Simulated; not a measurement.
We consider cubic perovskite BaHfO₃, described by LDA (PAW).

Run with plane-wave cutoff 520 eV, 8×8×8 k mesh, Fermi–Dirac smearing 0.01 eV, scalar-relativistic PAW data made under PBE.

The cell is scaled about its equilibrium volume:

| V (Å³/atom) | P (GPa) | direct gap at Γ (eV) |
|---|---|---|
| 13.163 | 12.95 | 3.589 |
| 13.443 | 8.16 | 3.601 |
| 13.723 | 3.86 | 3.609 |
| 14.003 | 0.00 | 3.611 |
| 14.283 | -3.46 | 3.609 |
| 14.563 | -6.57 | 3.603 |
| 14.843 | -9.36 | 3.593 |

The gap at Γ does not follow one straight line over these volumes.

Note: each volume is a single point with the cell held cubic and no relaxation, so the structure can be a saddle point above a distorted one.

Spin–orbit coupling is not included.
